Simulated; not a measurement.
Consider an 8-atom supercell of ZnSiP2 in the chalcopyrite structure (space group I-42d, No. 122; a = 5.4185 Å, c = 10.5390 Å) at its relaxed geometry.

Level of theory: PBE, PAW, cutoff 420 eV, scalar-relativistic without spin-orbit coupling, earlier PAW set.

For the base:

| Quantity | Result |
|---|---|
| Mean distance from the defect site to its nearest host atoms | 227 pm |
| Pressure | 0.0 GPa |

Now apply this change: one P atom is removed, atoms relaxed at fixed cell, starting from a slightly rattled geometry.

Question: What happens to the mean distance from the defect site to its nearest host atoms, pressure and largest displacement of a host atom from its site in the perfect cell?

Answer: The mean distance from the defect site to its nearest host atoms falls by 23 pm to 204 pm; the pressure goes from zero to -1.6 GPa; the largest displacement of a host atom from its site in the perfect cell is 0.43 Å.

The magnetic state is the one reached from the starting moments; the real material's order can differ, and small cells can't hold many antiferromagnetic ones. The cell is small, so the values are those of an ordered compound at a high defect concentration; dilute-limit values will differ. The mesh was chosen for an insulator and is coarse for the gapless case. Seeded moments were not kept for P vacancy. The defect cell is spin-polarised and ends with 0.0 μB.
